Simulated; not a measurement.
Terminations of the (111)B surface of zinc-blende ZnS (S plane on top), measured from the surface '2x2 with 2 H on 4 top atoms'. Atoms come from or go to: H: ½ H2(g), In: tetragonal indium, Mg: hcp Mg, S: ⅛ S8(g), Zn: hcp Zn. ΔE is the energy of forming the row's surface from that one (negative: more stable at these reservoirs); the vacuum level's shift is aligned on the shared bottom. No zero-point or thermal terms. These are constructed structures in small cells; real faces may alloy, dewet or reconstruct in larger ones, and not all known structures of the face are among them. Slabs of about 13 Å with all that they carry, Fermi-Dirac smearing of 0.025 eV. Bottom of the slabs: H caps. Relaxed from the named starts with such symmetry as they have, on meshes of like density; energies extrapolated to zero smearing; no spin-orbit coupling, no U. Spin-polarised runs, if any, are marked in brackets, and their order is one that fits the cell; the others ran without spin. Where a second, spin-polarised start was run, the lower counts. A dash marks a value that is undefined for that row (no clear gap, or no work function of a gapped slab) or was not read reliably on its mesh.

These are PBE (plane waves to 420 eV, PAW) values and carry that method's errors.

```csv
surface,atoms added per 1x1,ΔE per 1x1 (eV),slab gap (eV),shift of the vacuum level (eV),work function (eV)
"S trimer, 2x2 (2 S–S bonds broke; like top atoms buckled by 1.3 Å)","-0.5 H, +0.75 S",0.70,0.90,-0.56,–
2x2 Mg adatom at H3,"-0.5 H, +0.25 Mg",___,1.87,-0.71,–
"2x2 with 3 H on 4 top atoms [spin start, no net moment]",+0.25 H,0.54,–,-0.78,1.97
"2x2 In adatom at H3 [spin, 1.0 μB a cell]","-0.5 H, +0.25 In",___,___,-0.20,–
2x2 S adatom at H3 (2 S–S bonds broke),"-0.5 H, +0.25 S",0.68,–,0.92,6.24
2x2 Zn adatom at H3,"-0.5 H, +0.25 Zn",0.14,___,0.11,–
```

Question: Some entries are withheld; supply them.

Answer: 
- 2x2 Mg adatom at H3, ΔE per 1x1 (eV): -0.20
- 2x2 In adatom at H3 [spin, 1.0 μB a cell], ΔE per 1x1 (eV): 0.18
- 2x2 In adatom at H3 [spin, 1.0 μB a cell], slab gap (eV): 0.22
- 2x2 Zn adatom at H3, slab gap (eV): 1.31
